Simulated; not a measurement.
Spinel HgCr2O4 was calculated with PBE+U (ortho-atomic projectors) (PAW).

Numerical settings: plane-wave cutoff 500 eV, 8×8×8 k mesh, Fermi–Dirac smearing 0.05 eV, U_eff Cr 3.7 eV, spin-polarised with parallel moments, scalar-relativistic PAW data made under PBE.

Cell (relaxed at this level):

```xyz
14
Lattice="0.0000 4.4040 4.4040 4.4040 0.0000 4.4040 4.4040 4.4040 0.0000" Properties=species:S:1:pos:R:3 pbc="T T T"
Cr     3.3030     5.5049     3.3030
Cr     5.5049     3.3030     3.3030
Cr     3.3030     3.3030     5.5049
Cr     5.5049     5.5049     5.5049
Hg     0.0000     0.0000     0.0000
Hg     2.2020     2.2020     2.2020
O      5.3208     3.4871     5.3208
O      7.5228     5.6891     5.6891
O      5.3208     5.3208     3.4871
O      5.6891     7.5228     5.6891
O      3.4871     3.4871     3.4871
O      7.5228     7.5228     7.5228
O      3.4871     5.3208     5.3208
O      5.6891     5.6891     7.5228
```

**Question.** Predict the band gap.

**Answer.** 
- band gap = 1.22 eV (on the SCF k mesh)

Note: the magnetic order was assumed, not searched for or taken from measurement; the volume lies 6 % above that of the published cell.

Spin–orbit coupling is not included.

Cost on a shared machine: around 11 core-minutes (rough).

The program is a first-principles code.
